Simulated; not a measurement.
Levels about the gap of amorphous In24O38Ge (63 atoms in a cell of 894 Å³, 6.39 g/cm³; zone centre alone, so wide bands show as single levels with stretches between that a denser mesh fills), at the geometry that PBE relaxed, where it gives -0.5 GPa on a denser mesh. The participation number counts the atoms over which a state spreads; weights are charges in smoothed Voronoi cells. The levels come from a single point, so bond lengths are those of that geometry. Method of the levels: PBE, scalar-relativistic without spin-orbit coupling. Sampling: the zone centre alone; Fermi-Dirac width 0.02 eV; no spin polarisation. At PBE the levels at the filled edge of the gap are localised (band-tail or defect states), and the nearest spread-out levels lie 0.7 eV apart at the zone centre. This spacing is far above the smearing width, but it holds for this cell at the zone centre alone, and PBE usually makes gaps of oxides too small.

Preparation: random packing, a CHGNet melt and quench, and a DFT relaxation. O atoms were pushed apart under 1.9 Å during the dynamics, to hinder bonds among them. The hot cell started wider than the set density and was brought back towards it in steps. It is the lowest in DFT energy of 2 quenches. It is a model cell: composition and starting density were chosen by hand, and all elements were melted together. No dispersion term was used. Its density started from a set value of 6.39 and ended at 6.39 g/cm³. Cooling (nominally 280 K/ps over its main leg) ran many orders faster than in experiment, which tends to leave more defects and strain. A cell of this size samples the disorder only roughly. The volume was held where the preparation left it, at a PBE pressure of -0.5 GPa (tension). Stress components on the final sampling reach 1.6 GPa.

```json
[
 {"E - E(highest filled), eV": "-0.32", "filling": "filled", "participation number": "16.0", "largest on": "O, 4 neighbours", "weight O": "0.94", "weight In": "0.06", "weight Ge": "0.00"},
 {"E - E(highest filled), eV": "-0.29", "filling": "filled", "participation number": "15.5", "largest on": "O, 3 neighbours", "weight O": "0.94", "weight In": "0.06", "weight Ge": "0.00"},
 {"E - E(highest filled), eV": "-0.22", "filling": "filled", "participation number": "8.8", "largest on": "O, 4 neighbours", "weight O": "0.93", "weight In": "0.07", "weight Ge": "0.00"},
 {"E - E(highest filled), eV": "-0.18", "filling": "filled", "participation number": "12.2", "largest on": "O, 3 neighbours", "weight O": "0.93", "weight In": "0.06", "weight Ge": "0.00"},
 {"E - E(highest filled), eV": "-0.16", "filling": "filled", "participation number": "9.0", "largest on": "O, 3 neighbours", "weight O": "0.95", "weight In": "0.05", "weight Ge": "0.00"},
 {"E - E(highest filled), eV": "-0.03", "filling": "filled", "participation number": "4.2", "largest on": "O, 3 neighbours", "weight O": "0.95", "weight In": "0.05", "weight Ge": "0.00"},
 {"E - E(highest filled), eV": "0.00", "filling": "filled", "participation number": "5.4", "largest on": "O, 3 neighbours", "weight O": "0.95", "weight In": "0.05", "weight Ge": "0.00"},
 {"E - E(highest filled), eV": "0.39", "filling": "empty", "participation number": "57.1", "largest on": "O, 3 neighbours", "weight O": "0.57", "weight In": "0.42", "weight Ge": "0.01"},
 {"E - E(highest filled), eV": "3.16", "filling": "empty", "participation number": "24.4", "largest on": "In, 5 neighbours", "weight O": "0.60", "weight In": "0.40", "weight Ge": "0.00"},
 {"E - E(highest filled), eV": "3.29", "filling": "empty", "participation number": "27.6", "largest on": "In, 4 neighbours", "weight O": "0.62", "weight In": "0.38", "weight Ge": "0.00"},
 {"E - E(highest filled), eV": "3.53", "filling": "empty", "participation number": "35.6", "largest on": "In, 6 neighbours", "weight O": "0.61", "weight In": "0.38", "weight Ge": "0.01"},
 {"E - E(highest filled), eV": "3.60", "filling": "empty", "participation number": "45.6", "largest on": "In, 5 neighbours", "weight O": "0.61", "weight In": "0.38", "weight Ge": "0.01"},
 {"E - E(highest filled), eV": "3.67", "filling": "empty", "participation number": "44.7", "largest on": "In, 6 neighbours", "weight O": "0.62", "weight In": "0.37", "weight Ge": "0.01"},
 {"E - E(highest filled), eV": "3.82", "filling": "empty", "participation number": "42.5", "largest on": "In, 5 neighbours", "weight O": "0.61", "weight In": "0.38", "weight Ge": "0.01"}
]
```

Most localised among these is the filled level at -0.03 eV, on a O atom, which has 3 neighbours (In 2.08 Å, In 2.09 Å, In 2.15 Å).
